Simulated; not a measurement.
Mg2Si, response to strain

The reference is Mg₂Si (space group Fm-3m, No. 225; a = 6.3648 Å). Axes: x, y, z lie along the cube axes.

Strains are applied to the cell and any free atomic positions relax; under biaxial strain the out-of-plane vector relaxes too; under stress the whole cell relaxes.

Method: PBE, spin-orbit coupling left out.

Notes on the quantities. energy relative to the base: free energy F.

| change | space group | energy relative to the base | band gap |
|---|---|---|---|
| base | Fm-3m (No. 225) | 0 meV/atom | 0.22 eV |
| biaxial strain +2.64 %, plane normal [001], relaxed out of plane | I4/mmm (No. 139) | +11 meV/atom | zero |
| biaxial strain +3.15 %, plane normal [001], relaxed out of plane | I4/mmm (No. 139) | +16 meV/atom | zero |
| biaxial strain +0.64 %, plane normal [110], relaxed out of plane | Immm (No. 71) | +0.7 meV/atom | 0.19 eV |
| biaxial strain +1.22 %, plane normal [110], relaxed out of plane | Immm (No. 71) | +2.5 meV/atom | 0.16 eV |
| biaxial strain −2.29 %, plane normal [111], relaxed out of plane | R-3m (No. 166) | +9.4 meV/atom | zero |
| biaxial strain −1.03 %, plane normal [111], relaxed out of plane | R-3m (No. 166) | (withheld) | 0.16 eV |
| isotropic strain −1.36 % | Fm-3m (No. 225) | +6.3 meV/atom | 0.17 eV |
| uniaxial stress, 0.5 GPa tension along x | I4/mmm (No. 139) | +0.2 meV/atom | 0.21 eV |
| uniaxial stress, 3 GPa compression along x | I4/mmm (No. 139) | +5.4 meV/atom | zero |

Task: What belongs in the blanks?

Result: 
- biaxial strain −1.03 %, plane normal [111], relaxed out of plane, energy relative to the base: +1.8 meV/atom

A biaxial case was relaxed in a doubled cell and then solved in the primitive one. The mesh was chosen for an insulator and is coarse for the gapless case. Beyond what the load breaks, stability against distortions was not tested. The final runs are not spin-polarised. Gaps under 0.05 eV, about the width of the smearing, are given as zero. A zero or small gap of Mg2Si can be the functional's error rather than a property of the material.
